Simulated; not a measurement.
Cell of TiSe2 on TiSe2 on TiSe2 on TiSe2 (TiSe2 octahedral (1T); facing atoms over hollows or bridges), atoms relaxed in a fixed cell:

```xyz
12
Lattice="3.4830 0.0000 0.0000 -1.7415 3.0163 0.0000 0.0000 0.0000 39.7000" Properties=species:S:1:pos:R:3 pbc="T T T"
Se     1.7415     1.0054     9.2048
Ti     0.0000     0.0000    10.7699
Se     0.0000     2.0109    12.3293
Se     0.0000     0.0000    15.2702
Ti     1.7415     1.0054    16.8223
Se     0.0000     2.0109    18.3861
Se     1.7415     1.0054    21.3182
Ti     0.0000     0.0000    22.8690
Se     0.0000     2.0109    24.4346
Se     0.0000     0.0000    27.3736
Ti     1.7415     1.0054    28.9254
Se     0.0000     2.0109    30.4967
```

The numbers are results of PBE+D3(BJ) (plane waves to 420 eV, PAW), not measurements. Scalar-relativistic, without spin–orbit coupling; the runs are not spin-polarised. Its k-point mesh 15×15×1, Fermi–Dirac width 0.05 eV. A dipole correction is on.

**Question.** Give the plane-averaged electrostatic potential energy of an electron along the normal (the smooth PAW potential), about its mean over the cell, from 5 Å under the lowest atom to 5 Å over the highest.

**Answer.** (z (Å), V (eV)): (4.264, 5.04); (4.558, 5.04); (4.852, 5.04); (4.999, 5.04); (5.293, 5.04); (5.587, 5.04); (5.881, 5.04); (6.029, 5.03); (6.323, 5.03); (6.617, 5.02); (6.911, 4.99); (7.205, 4.92); (7.352, 4.86); (7.646, 4.59); (7.940, 3.95); (8.234, 2.31); (8.528, -1.07); (8.675, -2.31); (8.969, -3.50); (9.263, -4.10); (9.557, -4.67); (9.704, -4.94); (9.999, -5.45); (10.293, -6.89); (10.587, -8.78); (10.881, -9.04); (11.028, -8.44); (11.322, -6.43); (11.616, -5.42); (11.910, -4.88); (12.057, -4.57); (12.351, -4.02); (12.645, -3.36); (12.939, -1.82); (13.233, 1.46); (13.380, 2.73); (13.674, 3.76); (13.969, 3.69); (14.263, 2.44); (14.410, 0.97); (14.704, -2.16); (14.998, -3.48); (15.292, -4.12); (15.586, -4.70); (15.733, -5.01); (16.027, -5.60); (16.321, -6.81); (16.615, -8.69); (16.909, -9.08); (17.056, -8.54); (17.350, -6.54); (17.644, -5.39); (17.939, -4.88); (18.086, -4.59); (18.380, -4.04); (18.674, -3.41); (18.968, -2.02); (19.262, 1.16); (19.409, 2.56); (19.703, 3.72); (19.997, 3.72); (20.291, 2.58); (20.438, 1.20); (20.732, -2.01); (21.026, -3.43); (21.320, -4.08); (21.614, -4.66); (21.761, -4.98); (22.056, -5.57); (22.350, -6.69); (22.644, -8.60); (22.791, -9.09); (23.085, -8.62); (23.379, -6.66); (23.673, -5.40); (23.967, -4.90); (24.114, -4.62); (24.408, -4.07); (24.702, -3.46); (24.996, -2.16); (25.290, 0.93); (25.437, 2.42); (25.731, 3.70); (26.026, 3.78); (26.320, 2.77); (26.467, 1.51); (26.761, -1.78); (27.055, -3.34); (27.349, -4.03); (27.643, -4.60); (27.790, -4.92); (28.084, -5.50); (28.378, -6.50); (28.672, -8.45); (28.819, -9.02); (29.113, -8.72); (29.407, -6.79); (29.701, -5.34); (29.996, -4.87); (30.143, -4.61); (30.437, -4.06); (30.731, -3.47); (31.025, -2.28); (31.172, -1.05); (31.466, 2.34); (31.760, 4.00); (32.054, 4.64); (32.348, 4.91); (32.495, 4.97); (32.789, 5.04); (33.083, 5.07); (33.377, 5.08); (33.671, 5.09); (33.819, 5.09); (34.113, 5.09); (34.407, 5.09); (34.701, 5.09); (34.848, 5.09); (35.142, 5.09); (35.436, 5.09)
